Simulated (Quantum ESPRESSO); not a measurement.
Output of a Quantum ESPRESSO run (abridged):

```
     file Sb.pbe-n-rrkjus_psl.1.0.0.UPF: wavefunction(s)  5S renormalized
     file Te.pbe-n-rrkjus_psl.1.0.0.UPF: wavefunction(s)  5S renormalized
     Message from routine setup:
     using ibrav=0 with symmetry is DISCOURAGED, use correct ibrav instead
     G-vector sticks info
     --------------------
     sticks:   dense  smooth     PW     G-vecs:    dense   smooth      PW
     Sum        3023    2011    613                68389    37081    6283

     bravais-lattice index     =            0
     lattice parameter (alat)  =      20.2087  a.u.
     unit-cell volume          =    1088.8821 (a.u.)^3
     number of atoms/cell      =            5
     number of atomic types    =            2
     number of electrons       =        28.00
     number of Kohn-Sham states=           18
     kinetic-energy cutoff     =      40.0000  Ry
     charge density cutoff     =     240.0000  Ry
     scf convergence threshold =      1.0E-11
     mixing beta               =       0.7000
     number of iterations used =            8  plain     mixing
     Exchange-correlation= PBE
                           (   1   4   3   4   0   0   0)

     crystal axes: (cart. coord. in units of alat)
               a(1) = (   0.197790   0.114194   0.973570 )
               a(2) = (  -0.197790   0.114194   0.973570 )
               a(3) = (   0.000000  -0.228388   0.973570 )

     reciprocal axes: (cart. coord. in units 2 pi/alat)
               b(1) = (  2.527935  1.459504  0.342382 )
               b(2) = ( -2.527935  1.459504  0.342382 )
               b(3) = (  0.000000 -2.919008  0.342382 )

     ./Sb.pbe-n-rrkjus_psl.1.0.0.UPF
     Pseudo is Ultrasoft + core correction, Zval =  5.0
     Using radial grid of 1243 points,  6 beta functions with:
     Q(r) pseudized with 0 coefficients

     ./Te.pbe-n-rrkjus_psl.1.0.0.UPF
     Pseudo is Ultrasoft + core correction, Zval =  6.0
     Using radial grid of 1245 points,  6 beta functions with:
     Q(r) pseudized with 0 coefficients

     atomic species   valence    mass     pseudopotential
     Sb                5.00   121.76000     Sb( 1.00)
     Te                6.00   127.60000     Te( 1.00)

     12 Sym. Ops., with inversion, found

   Cartesian axes

     site n.     atom                  positions (alat units)
         1        Sb     tau(   1) = (   0.0000000   0.0000000   1.7646933  )
         2        Sb     tau(   2) = (   0.0000000   0.0000000   1.1560172  )
         3        Te     tau(   3) = (   0.0000000   0.0000000   2.2855816  )
         4        Te     tau(   4) = (   0.0000000   0.0000000   0.6351290  )
         5        Te     tau(   5) = (   0.0000000   0.0000000   0.0000000  )

     number of k points=    13  Gaussian smearing, width (Ry)=  0.0037
                       cart. coord. in units 2pi/alat
        k(    1) = (   0.0000000   0.0000000   0.0000000), wk =   0.0312500
        k(    2) = (   0.0000000  -0.7297521   0.0855956), wk =   0.1875000
        k(    3) = (   0.0000000   1.4595042  -0.1711912), wk =   0.0937500
   [... 10 lines left out ...]

     Dense  grid:    68389 G-vectors     FFT dimensions: ( 100, 100, 100)

     Smooth grid:    37081 G-vectors     FFT dimensions: (  81,  81,  81)

     Initial potential from superposition of free atoms

     starting charge      27.9981, renormalised to      28.0000

     Self-consistent Calculation

     iteration #  1     ecut=    40.00 Ry     beta= 0.70
     Davidson diagonalization with overlap
     ethr =  1.00E-02,  avg # of iterations =  2.5

     Threshold (ethr) on eigenvalues was too large:
     Diagonalizing with lowered threshold

     Davidson diagonalization with overlap
     ethr =  2.13E-04,  avg # of iterations =  4.8

     total energy              =    -125.35523863 Ry
     estimated scf accuracy    <       0.05274653 Ry

     iteration #  2     ecut=    40.00 Ry     beta= 0.70
     Davidson diagonalization with overlap
     ethr =  1.88E-04,  avg # of iterations =  3.3

     total energy              =    -125.35047665 Ry
     estimated scf accuracy    <       0.08893839 Ry

     iteration #  3     ecut=    40.00 Ry     beta= 0.70
     Davidson diagonalization with overlap
     ethr =  1.88E-04,  avg # of iterations =  4.4

     total energy              =    -125.36042904 Ry
     estimated scf accuracy    <       0.12246975 Ry

   [... 15 blocks of this kind left out ...]

     iteration # 19     ecut=    40.00 Ry     beta= 0.70
     Davidson diagonalization with overlap
     ethr =  6.72E-13,  avg # of iterations =  5.6

     total energy              =    -125.37507904 Ry
     estimated scf accuracy    <          3.9E-11 Ry

     iteration # 20     ecut=    40.00 Ry     beta= 0.70
     Davidson diagonalization with overlap
     ethr =  1.38E-13,  avg # of iterations =  1.5

     End of self-consistent calculation

          k = 0.0000 0.0000 0.0000 (  4593 PWs)   bands (ev):

    -7.0629  -6.3342  -5.3533  -2.0865  -0.8794   4.1770   4.2572   4.2903
     4.2903   4.4507   4.4507   5.1517   5.1517   6.2962   6.5753   6.8821
     6.8821   8.2077

          k = 0.0000-0.7298 0.0856 (  4648 PWs)   bands (ev):

    -6.4779  -5.8303  -5.0027  -2.3912  -1.5693   1.8192   2.4392   2.8204
     3.1966   3.7634   4.3872   4.9664   5.1462   5.9061   7.0840   7.6408
     7.8696   8.9015

   [... 11 blocks of this kind left out ...]

     the Fermi energy is     6.4357 ev

!    total energy              =    -125.37507904 Ry
     estimated scf accuracy    <          7.2E-12 Ry
     smearing contrib. (-TS)   =      -0.00000003 Ry
     internal energy E=F+TS    =    -125.37507901 Ry

     The total energy is F=E-TS. E is the sum of the following terms:
     one-electron contribution =      15.15635481 Ry
     hartree contribution      =       5.75934253 Ry
     xc contribution           =     -74.12289231 Ry
     ewald contribution        =     -72.16788404 Ry

     convergence has been achieved in  20 iterations

     Forces acting on atoms (cartesian axes, Ry/au):

     atom    1 type  1   force =     0.00000000    0.00000000    0.00559961
     atom    2 type  1   force =     0.00000000    0.00000000   -0.00559961
     atom    3 type  2   force =     0.00000000    0.00000000    0.01661289
     atom    4 type  2   force =     0.00000000    0.00000000   -0.01661289
     atom    5 type  2   force =     0.00000000    0.00000000    0.00000000

     Total force =     0.024793     Total SCF correction =     0.000006

          total   stress  (Ry/bohr**3)                   (kbar)     P=       33.33
   0.00023364   0.00000000   0.00000000           34.37        0.00        0.00
  -0.00000000   0.00023364  -0.00000000           -0.00       34.37       -0.00
  -0.00000000  -0.00000000   0.00021250           -0.00       -0.00       31.26

   JOB DONE.
```

### Question
What input produced this log?

### Answer
Other spellings and defaults could give the same log, and not every line can be read from it. The input that was run (DFT, PBE, plane waves, PSlibrary ultrasoft (PBE) pseudopotentials):

```fortran
&control
  calculation = 'scf',
  prefix = 'scf',
  outdir = './work',
  pseudo_dir = './',
  tprnfor = .true.,
  tstress = .true.,
/
&system
  ibrav = 0,
  nat = 5,
  ntyp = 2,
  ecutwfc = 40,
  ecutrho = 240,
  occupations = 'smearing',
  smearing = 'gaussian',
  degauss = 0.0036749,
/
&electrons
  conv_thr = 1.0e-11,
/
ATOMIC_SPECIES
Sb   121.7600  Sb.pbe-n-rrkjus_psl.1.0.0.UPF
Te   127.6000  Te.pbe-n-rrkjus_psl.1.0.0.UPF
CELL_PARAMETERS angstrom
   2.1151611968     1.2211888864    10.4113420000
  -2.1151611968     1.2211888864    10.4113420000
   0.0000000000    -2.4423777727    10.4113420000
ATOMIC_POSITIONS angstrom
Sb    0.0000000000    0.0000000000   18.8715985092
Sb    0.0000000000    0.0000000000   12.3624274908
Te    0.0000000000    0.0000000000   24.4419684081
Te    0.0000000000    0.0000000000    6.7920575919
Te    0.0000000000    0.0000000000    0.0000000000
K_POINTS automatic
4 4 4  0 0 0
```

The starting cell comes from a database of computed structures (which also holds hypothetical and non-ambient phases and stackings), without a prior relaxation at this level. Its lattice was rescaled by a random factor within 2.5 % of one. With a pressure of about 3 GPa the cell is away from its equilibrium volume at this level.
